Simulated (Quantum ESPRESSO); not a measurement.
Input and output of a self-consistent single point for CdI₂ (P-3m1, 15 atoms in the cell) (Quantum ESPRESSO).

Computed with rVV10, GBRV 1.5 ultrasoft (PBE) pseudopotentials (plane waves; Quantum ESPRESSO).

```
CELL_PARAMETERS angstrom
      4.24646     0.00000     0.00000
     -2.12323     3.67754     0.00000
      0.00000     0.00000    36.00906
ATOMIC_POSITIONS crystal
  Cd 0.66667 0.33333 0.80015
  Cd 0.33333 0.66667 0.19985
  Cd 0.00000 0.00000 0.40006
  Cd 0.00000 0.00000 0.59994
  Cd 0.00000 0.00000 0.00000
  I  0.66667 0.33333 0.95268
  I  0.33333 0.66667 0.04732
  I  0.66667 0.33333 0.15256
  I  0.33333 0.66667 0.84744
  I  0.33333 0.66667 0.44731
  I  0.66667 0.33333 0.55269
  I  0.66667 0.33333 0.35268
  I  0.33333 0.66667 0.64732
  I  0.00000 0.00000 0.75280
  I  0.00000 0.00000 0.24720
```

Reference input (self-consistent single point, DFT, PBE, plane waves, GBRV 1.5 ultrasoft (PBE) pseudopotentials): ecutwfc = 40 Ry; ecutrho = 200 Ry; occupations = fixed; potentials = {Cd: cd_pbe_v1.uspp.F.UPF, I: i_pbe_v1.uspp.F.UPF}; K_POINTS = automatic 7 7 1 0 0 0; nbnd = 69; conv_thr = 1e-10 Ry; mixing_beta = 0.3. This run's input differs from it in these lines:

```diff
@@ -18,2 +18,3 @@
     nbnd = 69
+    input_dft = 'rvv10'
 /
```

Log, with long lists cut:

```
     Self-consistent Calculation

     iteration #  1     ecut=    40.00 Ry     beta= 0.30

     Threshold (ethr) on eigenvalues was too large:
     Diagonalizing with lowered threshold

     negative rho (up, down):  1.070E-01 0.000E+00

     total energy              =   -1233.77055414 Ry
     estimated scf accuracy    <       0.10400149 Ry

     iteration #  2     ecut=    40.00 Ry     beta= 0.30

     negative rho (up, down):  1.071E-01 0.000E+00

     total energy              =   -1233.77171060 Ry
     estimated scf accuracy    <       0.02847200 Ry

     iteration #  3     ecut=    40.00 Ry     beta= 0.30

     negative rho (up, down):  1.076E-01 0.000E+00

     total energy              =   -1233.77524459 Ry
     estimated scf accuracy    <       0.00499164 Ry

   [... 9 blocks of this kind left out ...]

     iteration # 13     ecut=    40.00 Ry     beta= 0.30

     negative rho (up, down):  1.080E-01 0.000E+00

     total energy              =   -1233.77587484 Ry
     estimated scf accuracy    <          1.5E-10 Ry

     iteration # 14     ecut=    40.00 Ry     beta= 0.30

     negative rho (up, down):  1.080E-01 0.000E+00
     End of self-consistent calculation

     highest occupied, lowest unoccupied level (ev):     3.5983    5.8606

!    total energy              =   -1233.77587484 Ry
     estimated scf accuracy    <          5.6E-12 Ry

     convergence has been achieved in  14 iterations

     negative rho (up, down):  1.080E-01 0.000E+00

     Forces acting on atoms (cartesian axes, Ry/au):

     atom    1 type  1   force =     0.00000000   -0.00000000   -0.00026389
     atom    2 type  1   force =    -0.00000000   -0.00000000    0.00026389
     atom    3 type  1   force =     0.00000000    0.00000000   -0.00058373
     atom    4 type  1   force =     0.00000000    0.00000000    0.00058373
     atom    5 type  1   force =     0.00000000   -0.00000000    0.00000000
     atom    6 type  2   force =    -0.00000000    0.00000000   -0.01965436
   [... lines left out ...]
     Total force =     0.062188     Total SCF correction =     0.000007
   [... lines left out ...]

     negative rho (up, down):  1.080E-01 0.000E+00
          total   stress  (Ry/bohr**3)                   (kbar)     P=       15.10
   0.00011300   0.00000000   0.00000000           16.62        0.00        0.00
   0.00000000   0.00011300  -0.00000000            0.00       16.62       -0.00
   0.00000000  -0.00000000   0.00008198            0.00       -0.00       12.06

   JOB DONE.
```

The run converged in 14 iterations. Against the reference run the pressure goes from 1.64 to 1.51 GPa, the largest force goes from 0.245 to 0.514 eV/Å and the gap on the mesh goes from 2.432 to 2.262 eV.

The starting cell comes from a database of computed structures (which also holds hypothetical and non-ambient phases and stackings), without a prior relaxation at this level. Its lattice was rescaled by a random factor within 2.5 % of one. Spin-orbit coupling is off.

Cost on one core of a shared machine: roughly 5 min.
